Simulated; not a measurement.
Start from PbS in the rock salt structure (space group Fm-3m, No. 225; a = 6.009 Å).

Calculations: PBE, PAW, 420 eV (no spin-orbit coupling).

Strains are applied to the cell and any free atomic positions relax.

One change was made to it. Results:

The electron mass goes from 0.16 mₑ (at L) to 0.19 mₑ along k, 0.16 mₑ across (at L); the pressure goes from zero to -2.14 GPa; the valley order (the lowest conduction-band minima on the path, energy above the VBM, named in the base's zone) changes from L along ⟨111⟩ 0.49 eV; a point along ⟨110⟩, about 0.6 Å⁻¹ from Γ 1.36 eV to L along ⟨111⟩ 0.63 eV; a point along ⟨110⟩, about 0.6 Å⁻¹ from Γ 1.45 eV.

### Question
Which change produced these results?
A) isotropic strain +1.00 %
B) isotropic strain +2.00 %
C) isotropic strain +3.00 %
D) isotropic strain +1.50 %

### Answer
D, isotropic strain +1.50 %. For comparison, the valley order in the other runs: isotropic strain +1.00 % gives L along ⟨111⟩ 0.59 eV; a point along ⟨110⟩, about 0.6 Å⁻¹ from Γ 1.43 eV; isotropic strain +2.00 % gives L along ⟨111⟩ 0.67 eV; a point along ⟨110⟩, about 0.6 Å⁻¹ from Γ 1.48 eV; isotropic strain +3.00 % gives L along ⟨111⟩ 0.74 eV; a point along ⟨110⟩, about 0.6 Å⁻¹ from Γ 1.53 eV.

Spin-orbit coupling, missing from the scalar runs, can matter with Pb. Masses are band curvatures over ±0.01 Å⁻¹ around the edge. Along k means along the line from Γ to the band edge. Whether these cells are dynamically stable was not tested.
